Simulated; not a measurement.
TiC: response to strain

Start from TiC in the rock salt structure (space group Fm-3m, No. 225; a = 4.2609 Å; relaxed with 0.1 eV smearing). Axes: x, y, z lie along the cube axes.

Strains are applied to the cell and any free atomic positions relax.

All numbers come from LDA (PAW; 420 eV plane waves; no spin-orbit coupling).

Candidates:
(a) tensor shear ε_xy = +0.57 %
(b) tensor shear ε_xy = +1.43 %
(c) tensor shear ε_xy = +0.86 %
(d) tensor shear ε_xy = +2.00 %
(e) tensor shear ε_xy = +1.14 %

Notes on the quantities. energy relative to the base: free energy F.

Task: Order them by energy relative to the base, highest first.

Result: (d) tensor shear ε_xy = +2.00 % (+8.6 meV/atom), (b) tensor shear ε_xy = +1.43 % (+4.4 meV/atom), (e) tensor shear ε_xy = +1.14 % (+2.8 meV/atom), (c) tensor shear ε_xy = +0.86 % (+1.6 meV/atom), (a) tensor shear ε_xy = +0.57 % (+0.7 meV/atom)

No phonon test of stability was made. All final runs are without spin polarisation.
